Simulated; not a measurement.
A periodic model of amorphous C$_{100}$: The frame is taken from the quench, at a set temperature of 300 K (mean kinetic temperature of the stretch 484 K), run with the CHGNet potential and a short-range wall. The volume is set by the preparation, not predicted. It is a model cell: composition and starting density were chosen by hand, and all elements were melted together. Levels lie close to the Fermi energy in this frame, and no moments were tried. The stretch lasted under a few ps.

```
CELL_PARAMETERS angstrom
      9.80323     0.00000     0.00000
      0.00000     9.80323     0.00000
      0.00000     0.00000     9.80323
ATOMIC_POSITIONS crystal
  C  0.09382 0.29810 0.40276
  C  0.98960 0.47411 0.24564
  C  0.05013 0.04944 0.12921
  C  0.33052 0.29938 0.64123
  C  0.30426 0.37435 0.17171
  C  0.73025 0.64358 0.39241
  C  0.61016 0.32582 0.04768
  C  0.90763 0.47066 0.86614
  C  0.00404 0.51228 0.10547
  C  0.37313 0.82592 0.41308
  C  0.95307 0.42172 0.99117
  C  0.74390 0.64385 0.70034
  C  0.95230 0.92431 0.74513
  C  0.34452 0.22549 0.76314
  C  0.96259 0.11716 0.43950
  C  0.31577 0.18383 0.38704
  C  0.44141 0.12191 0.79551
  C  0.03425 0.65899 0.12463
  C  0.24151 0.71671 0.96597
  C  0.28312 0.05421 0.97710
  C  0.96644 0.59020 0.79954
  C  0.89262 0.14996 0.70060
  C  0.40991 0.87596 0.89470
  C  0.02736 0.83469 0.35315
  C  0.85431 0.07750 0.91970
  C  0.42948 0.65693 0.79416
  C  0.95507 0.27615 0.99545
  C  0.92326 0.99090 0.15087
  C  0.89616 0.90560 0.26455
  C  0.82161 0.02077 0.05262
  C  0.30363 0.94157 0.38379
  C  0.29749 0.47501 0.92676
  C  0.70751 0.74712 0.48455
  C  0.82342 0.21779 0.93705
  C  0.81207 0.40875 0.77607
  C  0.06398 0.53775 0.70196
  C  0.69309 0.05826 0.25718
  C  0.42646 0.51558 0.55514
  C  0.97251 0.71630 0.58159
  C  0.79049 0.25677 0.76629
  C  0.44042 0.35687 0.54869
  C  0.00808 0.70771 0.89016
  C  0.86268 0.44713 0.29841
  C  0.71890 0.09717 0.11547
  C  0.69471 0.88066 0.43525
  C  0.20211 0.35952 0.61296
  C  0.58943 0.95985 0.64852
  C  0.04960 0.69795 0.27516
  C  0.09727 0.52772 0.45787
  C  0.93461 0.80078 0.80651
  C  0.88986 0.69619 0.70834
  C  0.56645 0.83024 0.68956
  C  0.09412 0.69962 0.00263
  C  0.36157 0.41409 0.05186
  C  0.39739 0.02022 0.88600
  C  0.61795 0.15374 0.34615
  C  0.19885 0.17464 0.96868
  C  0.40792 0.71355 0.44012
  C  0.74410 0.52452 0.33658
  C  0.75908 0.93264 0.30576
  C  0.68696 0.28347 0.33985
  C  0.31232 0.82772 0.00098
  C  0.15262 0.42982 0.72321
  C  0.17369 0.18216 0.37937
  C  0.83483 0.30469 0.33476
  C  0.52004 0.41472 0.08786
  C  0.53130 0.46207 0.23413
  C  0.56251 0.09198 0.71304
  C  0.06402 0.17065 0.03507
  C  0.14187 0.39605 0.48510
  C  0.94834 0.24482 0.37562
  C  0.66452 0.73275 0.62562
  C  0.98516 0.83476 0.50654
  C  0.15562 0.94817 0.32960
  C  0.61152 0.96698 0.50692
  C  0.20598 0.39629 0.85207
  C  0.52934 0.06879 0.42840
  C  0.47067 0.79104 0.79762
  C  0.56629 0.33319 0.64805
  C  0.32372 0.61709 0.89034
  C  0.91235 0.05057 0.80042
  C  0.64005 0.22212 0.69712
  C  0.95704 0.94719 0.59709
  C  0.17042 0.98473 0.17172
  C  0.09335 0.06614 0.39636
  C  0.92500 0.08538 0.57484
  C  0.71854 0.50808 0.72579
  C  0.42090 0.51533 0.31724
  C  0.33468 0.39710 0.30747
  C  0.05335 0.59729 0.57383
  C  0.23423 0.25522 0.85617
  C  0.57949 0.45769 0.71513
  C  0.27062 0.95194 0.07383
  C  0.05276 0.57527 0.33079
  C  0.38696 0.05982 0.39838
  C  0.69435 0.22094 0.04083
  C  0.38530 0.30264 0.40901
  C  0.43706 0.58141 0.43414
  C  0.63798 0.41300 0.31217
  C  0.46686 0.55310 0.69160
```

Calculation: PBE-D3(BJ), scalar-relativistic without spin-orbit coupling (plane waves to 420 eV, PAW). Sampling: one k-point at (1/4, 1/4, 1/4); Fermi-Dirac width 0.05 eV; no spin polarisation. One k-point is coarse where levels lie close to the Fermi energy, as here: forces can move by some tenths of an eV/Å on a denser mesh.

What static pressure (without the ions' kinetic part) does the frame have on this sampling and cutoff?

8.03 GPa

Which atoms bear the largest forces, and how large is the r.m.s. force component?

C88 (5.85 eV/Å along [0.12, -0.33, -0.94]), C1 (5.03 eV/Å along [-0.44, -0.45, -0.78]), C98 (4.60 eV/Å along [-0.08, 0.10, 0.99]), C3 (4.50 eV/Å along [0.18, 0.66, -0.73]), C25 (4.36 eV/Å along [-0.26, -0.36, 0.90]), C62 (3.91 eV/Å along [0.65, 0.76, -0.06]), C10 (3.72 eV/Å along [-0.60, 0.75, -0.29]), C47 (3.50 eV/Å along [-0.32, 0.95, 0.00]). The r.m.s. component is 1.40 eV/Å.
